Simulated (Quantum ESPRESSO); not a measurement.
```yaml
crystal:
  lattice:
    - [4.59084, 0.00000, 0.00000]
    - [-2.29542, 3.97578, 0.00000]
    - [0.00000, 0.00000, 5.01134]
  atoms:
    - { symbol: Ba, position: [0.00000, 0.00000, 0.02993] }
    - { symbol: Sb, position: [0.66667, 0.33333, 0.50000] }
    - { symbol: Pt, position: [0.33333, 0.66667, 0.50000] }
```

Method: LDA (PZ), GBRV 1.5 ultrasoft (LDA) pseudopotentials (plane waves; Quantum ESPRESSO).

The set-up and first iterations of a Quantum ESPRESSO log for BaSbPt (P3m1, 3 atoms in the cell):

```
     Message from routine setup:
     using ibrav=0 with symmetry is DISCOURAGED, use correct ibrav instead
     G-vector sticks info
     --------------------
     sticks:   dense  smooth     PW     G-vecs:    dense   smooth      PW
     Sum        1663     835    241                59735    21069    3273

     bravais-lattice index     =            0
     lattice parameter (alat)  =       8.6754  a.u.
     unit-cell volume          =     617.2564 (a.u.)^3
     number of atoms/cell      =            3
     number of atomic types    =            3
     number of electrons       =        41.00
     number of Kohn-Sham states=           25
     kinetic-energy cutoff     =      40.0000  Ry
     charge density cutoff     =     320.0000  Ry
     scf convergence threshold =      1.0E-10
     mixing beta               =       0.4000
     number of iterations used =            8  plain     mixing
     energy convergence thresh.=      1.0E-04
   [... lines left out ...]
     Pt               16.00   195.08400     Pt( 1.00)

      6 Sym. Ops. (no inversion) found

   Cartesian axes

     site n.     atom                  positions (alat units)
         1        Ba     tau(   1) = (   0.0000000   0.0000000   0.0326736  )
         2        Sb     tau(   2) = (   0.5000000   0.2886751   0.5457979  )
         3        Pt     tau(   3) = (  -0.0000000   0.5773503   0.5457979  )

   Crystallographic axes

     site n.     atom                  positions (cryst. coord.)
         1        Ba     tau(   1) = (  0.0000000  0.0000000  0.0299320  )
         2        Sb     tau(   2) = (  0.6666667  0.3333333  0.5000000  )
         3        Pt     tau(   3) = (  0.3333333  0.6666667  0.5000000  )

     number of k points=     9  Gaussian smearing, width (Ry)=  0.0073
                       cart. coord. in units 2pi/alat
        k(    1) = (   0.0000000   0.0000000   0.0000000), wk =   0.0416667
        k(    2) = (   0.0000000   0.0000000   0.3053633), wk =   0.0833333
        k(    3) = (   0.0000000   0.2886751   0.0000000), wk =   0.2500000
   [... 6 lines left out ...]

     Dense  grid:    59735 G-vectors     FFT dimensions: (  50,  50,  54)

     Smooth grid:    21069 G-vectors     FFT dimensions: (  36,  36,  40)

     Initial potential from superposition of free atoms

     starting charge      39.4873, renormalised to      41.0000

     negative rho (up, down):  2.864E-01 0.000E+00
     Self-consistent Calculation

     iteration #  1     ecut=    40.00 Ry     beta= 0.40

---- Real-time Memory Report at c_bands before calling an iterative solver
           388 MiB given to the printing process from OS
            54 MiB allocation reported by mallinfo(arena+hblkhd)
------------------

     negative rho (up, down):  2.614E-01 0.000E+00

     total energy              =    -463.77634694 Ry
     estimated scf accuracy    <       5.15977288 Ry

     iteration #  2     ecut=    40.00 Ry     beta= 0.40

---- Real-time Memory Report at c_bands before calling an iterative solver
           410 MiB given to the printing process from OS
            83 MiB allocation reported by mallinfo(arena+hblkhd)
------------------

     negative rho (up, down):  2.628E-01 0.000E+00

     total energy              =    -465.74366784 Ry
     estimated scf accuracy    <       2.96408849 Ry

     iteration #  3     ecut=    40.00 Ry     beta= 0.40

---- Real-time Memory Report at c_bands before calling an iterative solver
           410 MiB given to the printing process from OS
            83 MiB allocation reported by mallinfo(arena+hblkhd)
------------------

     negative rho (up, down):  2.611E-01 0.000E+00

     total energy              =    -465.85196443 Ry
     estimated scf accuracy    <       0.32365700 Ry
```

Problem. This is a relaxation of the atoms in a fixed cell, with a force threshold of 3.9e-05 Ry/bohr and at most 50 steps. Will it converge, and how will it end?

Solution. The relaxation ended unconverged: the first SCF cycle converges, but the forces are still above the threshold when the limit of 50 steps is reached. It gives no final result for the task that was set. Warnings to mind: WARNING: bfgs curvature condition failed, Theta= 0.881. The log goes on:

```
   [... 8 blocks of this kind left out ...]

     iteration # 12     ecut=    40.00 Ry     beta= 0.40

---- Real-time Memory Report at c_bands before calling an iterative solver
           415 MiB given to the printing process from OS
            88 MiB allocation reported by mallinfo(arena+hblkhd)
------------------

     negative rho (up, down):  2.581E-01 0.000E+00

     total energy              =    -465.91820523 Ry
     estimated scf accuracy    <          2.9E-09 Ry

     iteration # 13     ecut=    40.00 Ry     beta= 0.40

---- Real-time Memory Report at c_bands before calling an iterative solver
           415 MiB given to the printing process from OS
            88 MiB allocation reported by mallinfo(arena+hblkhd)
------------------

     negative rho (up, down):  2.581E-01 0.000E+00
     End of self-consistent calculation

     the Fermi energy is    10.5159 ev

!    total energy              =    -465.91820524 Ry
     estimated scf accuracy    <          9.9E-11 Ry
     smearing contrib. (-TS)   =      -0.00079150 Ry
     internal energy E=F+TS    =    -465.91741374 Ry

     convergence has been achieved in  13 iterations

     negative rho (up, down):  2.581E-01 0.000E+00

     Forces acting on atoms (cartesian axes, Ry/au):

     atom    1 type  1   force =     0.00000000    0.00000000   -0.01540974
     atom    2 type  2   force =     0.00000000   -0.00000000    0.01171366
     atom    3 type  3   force =     0.00000000   -0.00000000    0.00369608

     Total force =     0.019706     Total SCF correction =     0.000004

     BFGS Geometry Optimization
     Energy error            =      3.9E-04 Ry
     Gradient error          =      1.5E-02 Ry/Bohr

     number of scf cycles    =   1
     number of bfgs steps    =   0

   [... lines left out ...]
     the Fermi energy is    10.5200 ev
!    total energy              =    -465.92035380 Ry
     Total force =     0.000519     Total SCF correction =     0.000004
   [... lines left out ...]
     trust_radius < trust_radius_min

     resetting bfgs history

     The maximum number of steps has been reached.

     End of BFGS Geometry Optimization

ATOMIC_POSITIONS (crystal)
Ba              -0.0000000000       -0.0000000000        0.0116495220
Sb               0.6666666670        0.3333333330        0.5135128212
Pt               0.3333333330        0.6666666670        0.5047696568

     NEW-OLD atomic charge density approx. for the potential

     negative rho (up, down):  2.592E-01 0.000E+00

   JOB DONE.
```

The starting cell comes from a database of computed structures (which also holds hypothetical and non-ambient phases and stackings), without a prior relaxation at this level. Its lattice was rescaled by up to half a per cent. For this run, on top of that: one atom moved by 0.15 angstrom.

The run was DFT, LDA (PZ), plane waves, GBRV 1.5 ultrasoft (LDA) pseudopotentials. Main settings of its input:

| key | value |
|---|---|
| ecutwfc | 40 Ry |
| ecutrho | 320 Ry |
| occupations | smearing |
| smearing | gauss |
| degauss | 0.0073499 Ry |
| potentials | {Ba: ba_lda_v1.uspp.F.UPF, Sb: sb_lda_v1.4.uspp.F.UPF, Pt: pt_lda_v1.4.uspp.F.UPF} |
| K_POINTS | automatic 4 4 3 0 0 0 |
| forc_conv_thr | 3.9e-05 Ry/bohr |
| conv_thr | 1e-10 Ry |
| mixing_beta | 0.4 |
